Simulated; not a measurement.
Starting structure for the (111) surface of germanium, Si on one of 4 atoms of the third shell, no caps (bottom of the slab: built like the top, H on every dangling bond, free).

```
CELL_PARAMETERS angstrom
      8.14587     0.00000     0.00000
     -4.07294     7.05453     0.00000
      0.00000     0.00000    28.50000
ATOMIC_POSITIONS crystal
  Ge 0.50000 0.00000 0.33793
  Ge 0.50000 0.50000 0.33793
  Ge 0.00000 0.00000 0.33793
  Ge 0.00000 0.50000 0.33793
  Ge 0.16667 0.83333 0.36710
  Ge 0.16667 0.33333 0.36710
  Ge 0.66667 0.83333 0.36710
  Ge 0.66667 0.33333 0.36710
  Ge 0.66667 0.83333 0.45461
  Ge 0.66667 0.33333 0.45461
  Ge 0.16667 0.83333 0.45461
  Ge 0.16667 0.33333 0.45461
  Ge 0.33333 0.66667 0.48379
  Ge 0.33333 0.16667 0.48379
  Ge 0.83333 0.66667 0.48379
  Ge 0.83333 0.16667 0.48379
  Ge 0.83333 0.66667 0.57130
  Ge 0.83333 0.16667 0.57130
  Ge 0.33333 0.66667 0.57130
  Ge 0.33333 0.16667 0.57130
  Si 0.50000 0.50000 0.60047
  Ge 0.50000 0.00000 0.60047
  Ge 0.00000 0.50000 0.60047
  Ge 0.00000 0.00000 0.60047
  Ge 0.00000 0.50000 0.68799
  Ge 0.00000 0.00000 0.68799
  Ge 0.50000 0.50000 0.68799
  Ge 0.50000 0.00000 0.68799
  Ge 0.66667 0.33333 0.71716
  Ge 0.66667 0.83333 0.71716
  Ge 0.16667 0.33333 0.71716
  Ge 0.16667 0.83333 0.71716
  H  0.50000 0.00000 0.28284
  H  0.50000 0.50000 0.28284
  H  0.00000 0.00000 0.28284
  H  0.00000 0.50000 0.28284
```

Computed with PBE (plane waves to 420 eV, PAW).

Set-up: 36 atoms, 12.4 Å thick at the start with caps and adatoms (thin: gaps and levels are the slab's own); mesh 4x4x1; 0.025 eV smearing; dipole correction on; 8 atoms held, the rest relaxed; held to the start's symmetry, so lower structures may exist; no spin (no spin-polarised run to compare, though such a face may carry moments), no spin-orbit, no U. Held atoms (counted from 1): 13, 14, 15, 16, 17, 18, 19, 20.

Q: Which atoms move most when this structure relaxes, how far, and what energy is gained?

A: the energy falls by 0.40 eV; like top atoms buckled by 0.9 Å. In PBE it lies 0.01 eV a 1x1 cell over the lowest computed structure of the same composition (Si on one of 4 atoms under the surface, no caps). Moves over a fifth of the largest (Å, atoms counted from 1):

| atom | Δx | Δy | Δz |
|---|---|---|---|
| Ge32 | 0.00 | 0.00 | 0.52 |
| Ge29 | 0.03 | -0.02 | -0.34 |
| Ge30 | 0.00 | 0.03 | -0.34 |
| Ge31 | -0.03 | -0.02 | -0.34 |
| Ge25 | 0.00 | 0.17 | 0.04 |
| Ge26 | 0.15 | -0.08 | 0.04 |
| Ge28 | -0.15 | -0.08 | 0.04 |
| Ge27 | 0.00 | 0.00 | -0.13 |
| Si21 | 0.00 | 0.00 | -0.11 |

Path of the relaxation:

```tsv
step	E − E_final (eV)	largest force component (eV/Å)
1	0.405	0.311
2	0.342	0.174
4	0.305	0.309
5	0.208	0.557
6	0.051	0.448
7	0.022	0.220
9	0.000	0.033
10	0.000	0.004
```
